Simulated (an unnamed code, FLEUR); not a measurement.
An unnamed-code input for a self-consistent single point of YCo2B2C (I4/mmm, 6 atoms in the cell) (DFT, PBEsol, plane waves, PAW files made with PBE):

Unnamed-code input:
```yaml
crystal:
  lattice:
    - [-1.76886000, 1.76886000, 5.18613000]
    - [1.76886000, -1.76886000, 5.18613000]
    - [1.76886000, 1.76886000, -5.18613000]
  atoms:
    - { symbol: Y, position: [0.50000000, 0.50000000, 0.00000000] }
    - { symbol: Co, position: [0.75000000, 0.25000000, 0.50000000], spin: 3.0 }
    - { symbol: Co, position: [0.25000000, 0.75000000, 0.50000000], spin: 3.0 }
    - { symbol: B, position: [0.14547000, 0.14547000, 0.00000000] }
    - { symbol: B, position: [0.85453000, 0.85453000, 0.00000000] }
    - { symbol: C, position: [0.00000000, 0.00000000, 0.00000000] }
basis:
  ecutwfc: 420.0
kpoints:
  mp_grid: { grid: [7, 7, 7] }
hamiltonian:
  xc: pbesol
  pseudopotentials: { paw: { folder: ./paw }, kind: paw }
magnetization:
  spin_polarized: true
scf:
  occupations: { method: fermi_dirac, width: 0.1 }
output:
  forces: true
  eigenvalues: true
  stress: true
```

Q: Translate this input to FLEUR.

A: This is the input that was run; spellings and numerical settings could be chosen otherwise. It gives the forces, but not the stress that the unnamed-code input also asks for.

Input of the input generator:

```
YCo2B2C
&input film=f /
-0.3072045319 0.3072045319 0.9006945937
0.3072045319 -0.3072045319 0.9006945937
0.3072045319 0.3072045319 -0.9006945937
10.8808972709
1.0 1.0 1.0

6
39 0.5000000000 0.5000000000 0.0000000000 : 0.00
27 0.7500000000 0.2500000000 0.5000000000 : 3.00
27 0.2500000000 0.7500000000 0.5000000000 : 3.00
5 0.1454700000 0.1454700000 0.0000000000 : 0.00
5 0.8545300000 0.8545300000 0.0000000000 : 0.00
6 0.0000000000 0.0000000000 0.0000000000 : 0.00

&comp jspins=2 /
&exco xctyp='PBEs' /
&kpt div1=7 div2=7 div3=7 /
&end /
```

```xml
<?xml version="1.0" encoding="UTF-8" standalone="no"?>
<fleurInput fleurInputVersion="0.39">
   <comment>
      YCo2B2C                                                                                             
   </comment>
   <calculationSetup>
      <cutoffs Kmax="4.6" Gmax="16.1" GmaxXC="16.1" numbands="0"/>
      <scfLoop itmax="100" minDistance="0.00001" maxIterBroyd="99" imix="Anderson" alpha="0.05" precondParam="0.0" spinf="2.0"/>
      <coreElectrons ctail="T" frcor="F" kcrel="0" coretail_lmax="0"/>
      <xcFunctional name="PBEs" relativisticCorrections="F"/>
      <magnetism jspins="2"/>
      <soc l_soc="F" theta="0.0" phi="0.0" spav="F"/>
      <expertModes spex="0" secvar="F"/>
      <geometryOptimization l_f="T" forcealpha="1.0" forcemix="BFGS" epsdisp="0.00001" epsforce="0.00001"/>
      <ldaU l_linMix="F" mixParam="0.05" spinf="1.0"/>
   </calculationSetup>
   <cell>
      <bzIntegration valenceElectrons="51.0" mode="hist" fermiSmearingEnergy="0.00367493">
         <kPointListSelection listName="default-1"/>
         <!-- k-points included here -->
         <xi:include xmlns:xi="http://www.w3.org/2001/XInclude" href="kpts.xml"> </xi:include>
      </bzIntegration>
      <!-- symmetry operations included here -->
      <xi:include xmlns:xi="http://www.w3.org/2001/XInclude" href="sym.xml"> </xi:include>
      <bulkLattice scale="1.0">
         <bravaisMatrix>
            <row-1>   -3.3426609527588225     3.3426609527588225     9.8003653465047158</row-1>
            <row-2>    3.3426609527588225    -3.3426609527588225     9.8003653465047158</row-2>
            <row-3>    3.3426609527588225     3.3426609527588225    -9.8003653465047158</row-3>
         </bravaisMatrix>
      </bulkLattice>
   </cell>
   <atomSpecies>
      <species name="Yttrium (Y)" element="Y" atomicNumber="39">
         <mtSphere radius="2.63" gridPoints="925" logIncrement="0.014"/>
         <atomicCutoffs lmax="10" lnonsphr="8"/>
         <electronConfig flipSpins="F">
            <coreConfig>(1s1/2) (2s1/2) (2p1/2) (2p3/2) (3s1/2) (3p1/2) (3p3/2) (3d3/2) (3d5/2)</coreConfig>
            <valenceConfig>(4s1/2) (4p1/2) (4p3/2) (5s1/2) (4d3/2) (4d5/2)</valenceConfig>
            <stateOccupation state="(4d3/2)" spinUp="0.2" spinDown="0.2"/>
            <stateOccupation state="(4d5/2)" spinUp="0.3" spinDown="0.3"/>
         </electronConfig>
         <energyParameters s="5" p="5" d="4" f="4"/>
         <lo type="SCLO" l="0" n="4" eDeriv="0"/>
         <lo type="SCLO" l="1" n="4" eDeriv="0"/>
      </species>
      <species name="Cobalt (Co3.000" element="Co" atomicNumber="27">
         <mtSphere radius="2.16" gridPoints="761" logIncrement="0.016"/>
         <atomicCutoffs lmax="8" lnonsphr="6"/>
         <electronConfig flipSpins="F">
            <coreConfig>(1s1/2) (2s1/2) (2p1/2) (2p3/2) (3s1/2)</coreConfig>
            <valenceConfig>(3p1/2) (3p3/2) (4s1/2) (3d3/2) (3d5/2)</valenceConfig>
            <stateOccupation state="(3d3/2)" spinUp="2.0" spinDown="0.8"/>
            <stateOccupation state="(3d5/2)" spinUp="3.0" spinDown="1.2"/>
         </electronConfig>
         <energyParameters s="4" p="4" d="3" f="4"/>
         <lo type="SCLO" l="1" n="3" eDeriv="0"/>
      </species>
      <species name="Boron (B)" element="B" atomicNumber="5">
         <mtSphere radius="1.30" gridPoints="461" logIncrement="0.022"/>
         <atomicCutoffs lmax="6" lnonsphr="4"/>
         <electronConfig flipSpins="F">
            <coreConfig>(1s1/2)</coreConfig>
            <valenceConfig>(2s1/2) (2p1/2) (2p3/2)</valenceConfig>
            <stateOccupation state="(2p1/2)" spinUp="0.1666666667" spinDown="0.1666666667"/>
            <stateOccupation state="(2p3/2)" spinUp="0.3333333333" spinDown="0.3333333333"/>
         </electronConfig>
         <energyParameters s="2" p="2" d="3" f="4"/>
      </species>
      <species name="Carbon (C)" element="C" atomicNumber="6">
         <mtSphere radius="1.30" gridPoints="461" logIncrement="0.022"/>
         <atomicCutoffs lmax="6" lnonsphr="4"/>
         <electronConfig flipSpins="F">
            <coreConfig>(1s1/2)</coreConfig>
            <valenceConfig>(2s1/2) (2p1/2) (2p3/2)</valenceConfig>
            <stateOccupation state="(2p1/2)" spinUp="0.3333333333" spinDown="0.3333333333"/>
            <stateOccupation state="(2p3/2)" spinUp="0.6666666667" spinDown="0.6666666667"/>
         </electronConfig>
         <energyParameters s="2" p="2" d="3" f="4"/>
      </species>
   </atomSpecies>
   <atomGroups>
      <atomGroup species="Yttrium (Y)">
         <relPos label="                   1">1.000/2.000 1.000/2.000 .0000000000</relPos>
         <force calculate="T" relaxXYZ="TTT"/>
      </atomGroup>
      <atomGroup species="Cobalt (Co3.000">
         <relPos label="                   2">-1.000/4.000 1.000/4.000 1.000/2.000</relPos>
         <relPos label="                   3">1.000/4.000 -1.000/4.000 1.000/2.000</relPos>
         <force calculate="T" relaxXYZ="TTT"/>
      </atomGroup>
      <atomGroup species="Boron (B)">
         <relPos label="                   4">.1454700000 .1454700000 .0000000000</relPos>
         <relPos label="                   5">-.1454700000 -.1454700000 .0000000000</relPos>
         <force calculate="T" relaxXYZ="TTT"/>
      </atomGroup>
      <atomGroup species="Carbon (C)">
         <relPos label="                   6">.0000000000 .0000000000 .0000000000</relPos>
         <force calculate="T" relaxXYZ="TTT"/>
      </atomGroup>
   </atomGroups>
   <output dos="F" band="F" slice="F">
      <checks vchk="F" cdinf="F"/>
      <bandDOS minEnergy="-.5*Htr" maxEnergy="0.5*Htr" sigma="0.015" storeEVData="T"/>
      <vacuumDOS vacdos="F" integ="F" star="F" nstars="0" locx1="0.0" locy1="0.0" locx2="0.0" locy2="0.0" nstm="0" tworkf="0.0"/>
      <unfoldingBand unfoldBand="F" supercellX="1" supercellY="1" supercellZ="1"/>
      <plotting iplot="0" polar="F">
         <plot TwoD="T" vec1="  1.0  0.0  0.0" vec2="  0.0  1.0  0.0" vec3="  0.0  0.0  1.0" zero="  0.0  0.0  0.0" file="plot"/>
      </plotting>
      <chargeDensitySlicing numkpt="0" minEigenval="0.0" maxEigenval="0.0" nnne="0" pallst="F"/>
      <specialOutput eonly="F"/>
      <magneticCircularDichroism mcd="F" energyLo="-10.0" energyUp="0.0"/>
   </output>
  <!-- We include the file relax.xml here to enable relaxations (see documentation) -->
  <xi:include xmlns:xi="http://www.w3.org/2001/XInclude" href="relax.xml"> <xi:fallback/> </xi:include>
</fleurInput>
```

Basis, cutoffs, solver keys and any potentials are the target program's own. This input uses DFT, PBEsol, all-electron FLAPW (FLEUR), scalar-relativistic valence.

The starting cell comes from a database of computed structures (which also holds hypothetical and non-ambient phases and stackings), without a prior relaxation at this level.
